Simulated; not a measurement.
The reference is Ir in the fcc (Cu type) structure (space group Fm-3m, No. 225; a = 3.845 Å; relaxed with 0.1 eV smearing). Axes: x, y, z lie along the cube axes.

Method: r2SCAN/PAW, spin-orbit coupling left out.

For the base:

| Item | Value |
|---|---|
| Pressure | 0.0 GPa |
| Shortest interatomic distance | 2.719 Å |

One thing is altered: uniaxial strain ε_zz = +2.50 %, all other strain components held at zero; the atoms relax in the strained cell.

### Question
Estimate the effect on the energy relative to the base.

### Answer
The energy rises by 17 meV/atom.

### Question
How does this affect the pressure?

### Answer
The pressure (mean of the normal stresses, compression positive) goes from zero to -8.6 GPa.

### Question
Predict the new shortest interatomic distance.

### Answer
The shortest interatomic distance is still 2.719 Å.

Stability against distortions was not tested. All final runs are without spin polarisation.
